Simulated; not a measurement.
A periodic model of liquid or glassy (it is in mid-quench) indium oxide (In$_{30}$O$_{45}$): The frame is taken from the quench, at a set temperature of 1740 K (mean kinetic temperature of the ramp that ends there 1700 K), run with the CHGNet potential and a short-range wall. O atoms were pushed apart under 1.9 Å during the dynamics, to hinder bonds among them. The volume is set by the preparation, not predicted. It is a model cell: composition and starting density were chosen by hand, and all elements were melted together. Levels lie close to the Fermi energy in this frame, and no moments were tried. The stretch lasted under a few ps.

```
In2O3
1.0
   10.10398     0.00000     0.00000
    0.00000    10.10398     0.00000
    0.00000     0.00000    10.10398
In O
30 45
Cartesian
  1.22765   1.56761   9.44774
  5.78145   8.91088   4.44577
  2.91120   6.37895   5.79481
  4.17438   6.13064   2.39120
  1.99653   9.75255   4.75600
  6.78800   1.43393   2.46681
  6.35848   5.47271   5.04218
  8.91789   8.60455   4.67971
  7.65519   7.68523   2.07537
  1.01662   7.23820   2.25624
  8.85506   9.79196   9.98156
  5.01551   8.85024   0.32011
  6.43552   4.67878   1.11777
  7.09141   8.55248   7.60329
  0.29876   1.32694   2.94215
  5.72907   5.55396   8.32734
  7.87553   2.25231   9.31552
  4.17020   2.46318  10.02827
  9.41395   6.00743   9.92327
  9.86516   5.66789   6.14655
  3.88536   9.72019   7.71437
  8.53172   4.38108   3.33688
  0.83543   8.44496   7.57821
  9.15442   1.65651   6.22195
  2.92381   9.76861   1.72905
  1.96803   3.80412   1.78775
  2.45840   3.14129   6.72244
  4.15617   2.08981   3.88919
  5.92501   2.08947   6.33564
  2.77137   5.93517   9.23452
  6.86695   9.92084   9.32226
  5.77551   6.85868   1.33603
  0.68708   9.45494   3.05846
  7.56198   1.65683   7.40693
  9.54969   6.17741   3.94643
  6.29921   2.58060   0.58441
  3.78327   3.99497   2.85280
  1.51165   4.81292   5.80149
  8.22291   5.46844   1.55311
  4.85148   0.35139   1.87761
  7.53986   6.97846   9.40270
  4.46343   2.13141   7.90501
  8.40482   2.19636   3.61651
  6.56065   6.63187   6.69429
  0.51985   6.50173   8.15053
  0.35309   3.44266   2.81610
  7.82681   9.74387   2.13448
  3.75359   0.25186   9.72316
  1.97461   1.27239   1.33853
  2.35471   2.04935   4.98450
  8.90427   8.84165   6.96417
  9.45326   1.66509   0.26776
 10.05820   0.40679   5.04226
  2.99214   7.55872   7.66075
  0.73357   2.76438   7.69161
  0.66948   9.60727   9.30303
  0.85876   7.68864   5.49362
  3.09050   7.92152   0.98198
  3.66300   9.31043   3.87773
  4.03620   4.86401   7.27596
  2.29138   3.22857   9.73991
  4.71879   7.35409   9.23746
  8.05610   4.44405   5.53621
  5.71044   9.79133   6.73510
  7.68978   4.27568   8.89445
  1.65794   5.63991   0.57188
  2.51381   6.15437   3.42370
  4.79652   6.97267   4.73251
  5.89653   1.17111   4.43289
  9.82867   8.14483   1.08014
  7.32767   7.37351   4.28349
  4.52939   4.78710   0.01649
  6.65893   4.12504   3.11967
  2.21895   9.83188   6.83400
  4.84961   3.74115   5.28869
```

All values below come from PBE, scalar-relativistic without spin-orbit coupling (plane waves to 420 eV, PAW). Sampling: the zone centre alone; Fermi-Dirac width 0.1 eV; no spin polarisation. One k-point is coarse where levels lie close to the Fermi energy, as here: forces can move by some tenths of an eV/Å on a denser mesh.

### Question
What static pressure (without the ions' kinetic part) does the frame have on this sampling and cutoff?

### Answer
6.45 GPa

### Question
What forces act on the atoms?

### Answer

| atom | Fx | Fy | Fz |
|---|---|---|---|
| In1 | -0.69 | -1.37 | -1.31 |
| In2 | -2.68 | 0.47 | 1.11 |
| In3 | 0.64 | -0.08 | -0.93 |
| In4 | -0.03 | 0.69 | 0.39 |
| In5 | -1.65 | 0.12 | 2.53 |
| In6 | 0.19 | 0.31 | -0.33 |
| In7 | -1.98 | -0.88 | -0.43 |
| In8 | 3.54 | 0.07 | 1.31 |
| In9 | 0.65 | -1.64 | -1.37 |
| In10 | 1.93 | -1.20 | 1.94 |
| In11 | -0.14 | -2.62 | 1.71 |
| In12 | 2.87 | 0.80 | 1.04 |
| In13 | -1.21 | -0.50 | -1.87 |
| In14 | -1.35 | -2.05 | 2.27 |
| In15 | -2.04 | 2.26 | -0.29 |
| In16 | 1.61 | 0.54 | 0.49 |
| In17 | -1.85 | 2.37 | -0.46 |
| In18 | 1.94 | -0.45 | -0.92 |
| In19 | -0.83 | 0.45 | -1.35 |
| In20 | -1.37 | 0.27 | -0.53 |
| In21 | 2.32 | 0.08 | 1.49 |
| In22 | 5.46 | -0.83 | 1.54 |
| In23 | 0.11 | 0.29 | -0.28 |
| In24 | 1.21 | 2.03 | 0.40 |
| In25 | -0.81 | -1.46 | 1.58 |
| In26 | 1.10 | 0.96 | -0.68 |
| In27 | 2.01 | 1.05 | 0.11 |
| In28 | -1.63 | 2.20 | -0.33 |
| In29 | -1.62 | 1.07 | 0.69 |
| In30 | 3.32 | 1.48 | -4.39 |
| O31 | 0.34 | -0.32 | 0.62 |
| O32 | 0.77 | 0.70 | 1.53 |
| O33 | 1.31 | -1.83 | -0.46 |
| O34 | 0.78 | -0.33 | -0.54 |
| O35 | 0.40 | 0.85 | -0.63 |
| O36 | -0.43 | -0.68 | 1.07 |
| O37 | 0.00 | -1.48 | -1.38 |
| O38 | 1.35 | -0.49 | 0.23 |
| O39 | 2.21 | 1.59 | -0.77 |
| O40 | 2.30 | 1.00 | 0.56 |
| O41 | 0.42 | 0.90 | -0.39 |
| O42 | -0.65 | -0.38 | -0.97 |
| O43 | 0.52 | -1.31 | -0.09 |
| O44 | 0.16 | 0.75 | 2.01 |
| O45 | -1.06 | -1.95 | 0.68 |
| O46 | -0.47 | -0.44 | 0.14 |
| O47 | 0.11 | -0.18 | 0.14 |
| O48 | -0.74 | 0.63 | -1.18 |
| O49 | -1.71 | 2.84 | 1.42 |
| O50 | 0.49 | -1.74 | -1.56 |
| O51 | 1.19 | 0.69 | -1.55 |
| O52 | -0.08 | 0.12 | 1.18 |
| O53 | -0.36 | -0.39 | -0.30 |
| O54 | -0.22 | -0.50 | -0.13 |
| O55 | -2.21 | -1.66 | -0.37 |
| O56 | 0.44 | 0.70 | -0.71 |
| O57 | 0.32 | 0.52 | 0.33 |
| O58 | -0.56 | -1.15 | 1.19 |
| O59 | 1.60 | 0.08 | -0.83 |
| O60 | -1.71 | 0.76 | 0.30 |
| O61 | 0.73 | 1.47 | 0.60 |
| O62 | 0.23 | -1.86 | -3.01 |
| O63 | 1.94 | -0.47 | 0.80 |
| O64 | -0.70 | -0.26 | -1.86 |
| O65 | -0.41 | 0.78 | 0.65 |
| O66 | -4.37 | -0.61 | 4.34 |
| O67 | -2.32 | 1.09 | 0.15 |
| O68 | -0.62 | -0.72 | -0.59 |
| O69 | 0.51 | -1.41 | -0.17 |
| O70 | -2.79 | -1.55 | -1.05 |
| O71 | -0.51 | 1.72 | -1.58 |
| O72 | 0.60 | -0.63 | 0.29 |
| O73 | -4.50 | 0.14 | -0.13 |
| O74 | -2.40 | 1.52 | -1.60 |
| O75 | 1.07 | -0.97 | 0.50 |
(forces in eV/Å)
